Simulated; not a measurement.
The band gap in a series of structures.

Cell A: AgCl (rock salt, Fm-3m), 2 atoms in the cell, k-point mesh 10×10×10 on the run's own vectors.
```
AgCl
1.0
    0.00000     2.80671     2.80671
    2.80671     0.00000     2.80671
    2.80671     2.80671     0.00000
Ag Cl
1 1
Direct
  0.00000   0.00000   0.00000
  0.50000   0.50000   0.50000
```

Cell B: AgBr (rock salt, Fm-3m), 2 atoms in the cell, k-point mesh 10×10×10 on the run's own vectors.
```
AgBr
1.0
    0.00000     2.92111     2.92111
    2.92111     0.00000     2.92111
    2.92111     2.92111     0.00000
Ag Br
1 1
Direct
  0.00000   0.00000   0.00000
  0.50000   0.50000   0.50000
```

Plane-wave PAW calculations with the program, its PAW set soft_1, cutoff 420 eV, 500 eV for r2SCAN. The structures are at rest with PBE; other levels are single points on them. HSE06 runs on coarser k-point meshes, which give the PBE gaps of the finer ones within 0.03 eV. Neutral cells; Fermi-Dirac smearing of at most 0.05 eV in the solids, energies taken to zero width. The lattices are those relaxed with PBE, so at other levels the solids can be strained, which adds to the spread. Spin-orbit coupling is left out. A dispersion term ran beside these levels; it doesn't touch the electrons. Gaps are highest filled to lowest empty Kohn-Sham level on the run's k-point mesh, states of defects and surfaces included; edges off the mesh make the true gap smaller, and under 0.08 eV counts as none; a gap is called direct where the least direct separation is within 0.02 eV of it.

Question: Predict the band gap (eV) of each cell with PBE.

Answer: 
```
cell              PBE
----  ---------------
A     0.92 (indirect)
B     0.69 (indirect)
```

With PBE the value of A exceeds that of B by 0.23 eV.

Question: How do the other levels compare?

Answer: 
```json
[
 {"system": "A", "r2SCAN": "1.48 (indirect)", "HSE06": "2.42"},
 {"system": "B", "r2SCAN": "1.29 (indirect)", "HSE06": "2.03"}
]
```

With r2SCAN the value of A exceeds that of B by 0.19 eV. With HSE06 the value of A exceeds that of B by 0.39 eV.
